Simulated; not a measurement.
An ideal cubic perovskite cell is held by its symmetry; such compounds can tilt or shift off centre at room temperature. The starting structures come from a database of crystals and need not be the phases stable at ambient conditions.

 Where the default PAW files enter, the runs use the earlier of the program's two default sets.

```
CELL_PARAMETERS angstrom
      4.20893     0.00000     0.00000
      0.00000     5.95233     0.00000
      0.00000     2.97616     2.97616
ATOMIC_POSITIONS crystal
  Zr 0.00000 0.00000 0.00000
  Pb 0.50000 0.50000 0.00000
  O  0.00000 0.50000 0.50000
  O  0.00000 0.00000 0.50000
  O  0.50000 0.00000 0.00000
```

Space group of this cell: Pm-3m, cubic perovskite. The cell is taken as given; by r2SCAN its mean pressure is -5.6 GPa.

All values below come from r2SCAN (plane waves, PAW).

The current runs along the normal of the first two printed vectors; no spin-orbit coupling. Scaled by the factor s: the length along the current (ions clamped). The meshes follow the cell: 8×10×10 and 8×6 across at s = 0.97, 10×10×10 and 8×6 across at s = 1.00, 8×10×10 and 8×6 across at s = 1.03.

```tsv
s	mean pressure (GPa)	slowest mid-gap decay constant κ (1/Å)
0.97	-0.8	0.216
1.00	-5.6	0.226
1.03	-9.6	?
```

Question: Take the slope of the slowest mid-gap decay constant κ against ln s from the two given rows, extrapolate to s = 1.03, and say what the run there gives.

Answer: Slope = (0.216 − 0.226) / ln 0.97 = 0.328 1/Å. The line gives 0.226 + (0.328) × ln 1.03 = 0.236 1/Å. The run gives 0.233 1/Å, 0.003 1/Å under the line, 28 % of the predicted step.
